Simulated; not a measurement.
## SrO: energy against strain

SrO (rock salt, Fm-3m, 17.525 Å³/atom at rest) under an equal strain ε in the (001) plane with the normal axis free, as in a coherent film. PBE in a plane-wave DFT program (PAW, default set), 420 eV, 11×11×11 Γ-centred mesh, Fermi-Dirac smearing 0.05 eV; ions are relaxed within the symmetry of each cell.

Here s stands for strain and y for E less E0.

| strain (%) | E less E0 (meV/atom) |
|---|---|
| -1.50 | 4.73 |
| -1.00 | 2.06 |
| -0.50 | 0.51 |
| 0.00 | 0.00 |
| 0.50 | 0.47 |
| 1.00 | 1.87 |
| 1.50 | 4.13 |
| 3.00 | ? |

Fit y of the 7 rows that show it with a parabola. Least squares gives y = -0.002 - 0.1586·s + 1.9695·s². Residuals (row less fit): 0.063, -0.066, -0.060, 0.002, 0.059, 0.061, -0.061; standard error 0.076 (degrees of freedom: 4). Twice the quadratic coefficient over the volume, 2 × 1.9695 meV × 10⁴ × 0.1602 / 17.525 Å³, is twice the biaxial elastic modulus of this plane = 360 ± 6 GPa.

Question: Predict the withheld y at s = 3.00 from the fit, and compare with the calculation.

Answer: y = -0.002 - 0.1586 × 3.0 + 1.9695 × 3.0² = 17.248 meV/atom. The calculation gives 15.54 meV/atom, 1.708 meV/atom below the prediction (11.0 % of the range of y in the table). The row lies outside the fitted rows, so this is an extrapolation. From the scatter of the fitted rows alone, a prediction at this place has a standard error of 0.289 meV/atom, so the miss is 5.9 times that.

One order more, fitted to all 13 runs of the series, follows each within 0.03, so the miss is the next term of a smooth law. Rows are the converged runs of the series near zero and its far end; series whose fitted rows scatter by over a few per cent of the range, as at a crossing or softening among them, aren't shown in this form. Most that stay on the fit to the last digits aren't either.
